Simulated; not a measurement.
A 64-atom cell of Ti vacancy + H interstitial in rock-salt TiC, charge 0, off equilibrium (a step of a relaxation). Computed with PBE, PAW (plane waves to 420 eV). 4×4×4 shifted k-points, no spin polarisation. The relaxation began from host sites. No random moves were made, so the site's symmetry is held. Other starts of this defect can end lower.

```
64
Lattice="8.666 0.000 0.000 0.000 8.666 0.000 0.000 0.000 8.666" Properties=species:S:1:pos:R:3 pbc="T T T"
Ti     0.000     2.167     2.167
Ti     2.167     0.000     2.167
Ti     2.167     2.167     0.000
C      0.000     0.000     2.167
C      0.000     2.167     0.000
C      2.167     0.000     0.000
C      2.167     2.167     2.167
Ti     0.000     0.000     4.333
Ti     0.000     2.167     6.500
Ti     2.167     0.000     6.500
Ti     2.167     2.167     4.333
C      0.000     0.000     6.500
C      0.000     2.167     4.333
C      2.167     0.000     4.333
C      2.167     2.167     6.500
Ti     0.000     4.333     0.000
Ti     0.000     6.500     2.167
Ti     2.167     4.333     2.167
Ti     2.167     6.500     0.000
C      0.000     4.333     2.167
C      0.000     6.500     0.000
C      2.167     4.333     0.000
C      2.167     6.500     2.167
Ti     0.000     4.333     4.333
Ti     0.000     6.500     6.500
Ti     2.167     4.333     6.500
Ti     2.167     6.500     4.333
C      0.000     4.333     6.500
C      0.000     6.500     4.333
C      2.167     4.333     4.333
C      2.167     6.500     6.500
Ti     4.333     0.000     0.000
Ti     4.333     2.167     2.167
Ti     6.500     0.000     2.167
Ti     6.500     2.167     0.000
C      4.333     0.000     2.167
C      4.333     2.167     0.000
C      6.500     0.000     0.000
C      6.500     2.167     2.167
Ti     4.333     0.000     4.333
Ti     4.333     2.167     6.500
Ti     6.500     0.000     6.500
Ti     6.500     2.167     4.333
C      4.333     0.000     6.500
C      4.333     2.167     4.333
C      6.500     0.000     4.333
C      6.500     2.167     6.500
Ti     4.333     4.333     0.000
Ti     4.333     6.500     2.167
Ti     6.500     4.333     2.167
Ti     6.500     6.500     0.000
C      4.333     4.333     2.167
C      4.333     6.500     0.000
C      6.500     4.333     0.000
C      6.500     6.500     2.167
Ti     4.333     4.333     4.333
Ti     4.333     6.500     6.500
Ti     6.500     4.333     6.500
Ti     6.500     6.500     4.333
C      4.333     4.333     6.500
C      4.333     6.500     4.333
C      6.500     4.333     4.333
C      6.500     6.500     6.500
H      0.812     0.812     0.812
```

**Question.** Which atoms (counted from 1) feel the largest forces, and how much energy is released by the end of this relaxation?

**Answer.** 
```csv
atom,Fx,Fy,Fz,size (eV/Å)
C12,0.02,0.02,-0.65,0.65
C21,0.02,-0.65,0.02,0.65
C38,-0.65,0.02,0.02,0.65
Ti25,-0.01,0.39,0.39,0.55
Ti42,0.39,-0.01,0.39,0.55
Ti51,0.39,0.39,-0.01,0.55
```
Relaxation lowers the energy by 0.18 eV.
